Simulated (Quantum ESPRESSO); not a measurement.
## Convergence series on Eu (Im-3m, 1 atom in the cell)

```yaml
crystal:
  lattice:
    - [2.20409, 2.20409, 2.20409]
    - [-2.20409, 2.20409, 2.20409]
    - [-2.20409, -2.20409, 2.20409]
  atoms:
    - { symbol: Eu, position: [0.00000, 0.00000, 0.00000], spin: 7.0 }
```
(The spins are starting values, not results.)

Method: PBE, SSSP 1.1.2 efficiency (PBE) pseudopotentials (plane waves; Quantum ESPRESSO).

The starting cell comes from a database of computed structures (which also holds hypothetical and non-ambient phases and stackings), without a prior relaxation at this level. Its lattice was rescaled by a random factor within 2.5 % of one. With one magnetic atom in the cell only a parallel order is possible. With U or open f shells several self-consistent states can exist. The f electrons are in the valence without U or exact exchange, which can misplace them near the Fermi level. Spin-orbit terms, which matter for f shells, are left out.

Held fixed: ecutwfc = 50 Ry; ecutrho = 400 Ry; occupations = smearing; smearing = gaussian; degauss = 0.019992 Ry; nspin = 2; potentials = {Eu: Eu.GGA-PBE-paw-v1.0.UPF}; conv_thr = 1e-10 Ry; mixing_beta = 0.2.

All runs start from the same moment; the net moment changes with the setting too, most in the first three runs.

One setting was refined from run 1 to run 11; energies are per atom, relative to the last run.

| run | ΔF (meV/atom) | pressure (GPa) | size of the net moment (μB/atom) | k-points | plane waves |
|---|---|---|---|---|---|
| 1 | -3978.3 | 6.53 | 7.00 | 1 | 1721 |
| 2 | -613.6 | -8.73 | 6.78 | 3 | 1734 |
| 3 | 77.2 | -0.68 | 7.72 | 4 | 1754 |
| 4 | -1.78 | -0.33 | 7.26 | 8 | 1734 |
| 5 | -1.61 | -0.95 | 7.21 | 10 | 1742 |
| 6 | -1.01 | -0.83 | 7.32 | 16 | 1754 |
| 7 | 1.48 | -0.74 | 7.30 | 20 | 1737 |
| 8 | 0.12 | -0.78 | 7.28 | 35 | 1754 |
| 9 | -0.48 | -0.77 | 7.30 | 47 | 1756 |
| 10 | -0.10 | -0.76 | 7.29 | 72 | 1754 |
| 11 | 0.00 | -0.75 | 7.29 | 104 | 1746 |

Task: The k-point mesh was swept. Which K_POINTS settings fit the numbers of k-points in the table?

Result: This is not unique; one that fits is K_POINTS, over automatic 1 1 1 0 0 0, automatic 2 2 2 0 0 0, automatic 3 3 3 0 0 0, automatic 4 4 4 0 0 0, automatic 5 5 5 0 0 0, automatic 6 6 6 0 0 0, automatic 7 7 7 0 0 0, automatic 9 9 9 0 0 0, automatic 10 10 10 0 0 0, automatic 12 12 12 0 0 0, automatic 14 14 14 0 0 0.
